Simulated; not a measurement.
Consider InSb in the zinc blende structure (space group F-43m, No. 216).

```
InSb
1.0
    0.00000     3.22485     3.22485
    3.22485     0.00000     3.22485
    3.22485     3.22485     0.00000
In Sb
1 1
Direct
  0.00000   0.00000   0.00000
  0.25000   0.25000   0.25000
```

Level of theory: LDA, PAW, cutoff 420 eV, spin-orbit coupling left out.

Base values:

```
Property   Result
--------  -------
Pressure  0.0 GPa
Band gap     zero
```

Now apply this change: an isotropic linear strain of −2.00 %; the atoms relax in the strained cell.

Question: Estimate the effect on the energy relative to the base.

Answer: The energy increases by 19 meV/atom.

Question: Estimate the effect on the pressure.

Answer: The pressure goes from zero to 3.3 GPa.

Question: Predict the new band gap.

Answer: The band gap barely opens, to about 0.006 eV at Γ. In the base, the single s-like level lies below the threefold p-like level there; compression lifts it to just above.

With Sb present, leaving out spin-orbit coupling can change the band edges. Whether these cells are dynamically stable was not tested. All final runs are without spin polarisation. The zero gap of the base is an error of LDA: real InSb is a semiconductor with a small gap.
